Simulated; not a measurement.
Here is the system:

End structure of a constructed model of the (111) surface of fcc Ni, ferromagnetic, from a spin-polarised start, a pseudomorphic layer of Fe in the other hollow (bottom of the slab: a bare face, its two planes held):

```yaml
crystal:
  lattice:
    - [2.48857, 0.00000, 0.00000]
    - [-1.24429, 2.15517, 0.00000]
    - [0.00000, 0.00000, 28.50000]
  atoms:
    - { symbol: Ni, position: [0.33333, 0.66667, 0.28207] }
    - { symbol: Ni, position: [0.66667, 0.33333, 0.35337] }
    - { symbol: Ni, position: [0.00000, 0.00000, 0.42452] }
    - { symbol: Ni, position: [0.33333, 0.66667, 0.49579] }
    - { symbol: Ni, position: [0.66667, 0.33333, 0.56694] }
    - { symbol: Ni, position: [0.00000, 0.00000, 0.63980] }
    - { symbol: Fe, position: [0.66667, 0.33333, 0.71086] }
```

Set-up: 7 atoms, 12.4 Å thick at the start; mesh 17x17x1; 0.1 eV smearing; dipole correction on; 2 atoms held, the rest relaxed; held to the start's symmetry, so lower structures may exist; spin-polarised, with the Fe moments started against those of Ni; Fe (2.6 μB) and the Ni plane next to it (0.6 μB) end antiparallel to the other Ni planes, which leaves about 0.1 μB a cell; orders that need a larger cell were not tried, no spin-orbit, no U. In PBE it lies 0.06 eV a 1x1 cell over the lowest computed state of the same composition (the same Fe layer in the same hollow, from other starting moments).

Task: Give the work function of the top face at the level PBE.

Result: 5.00 eV
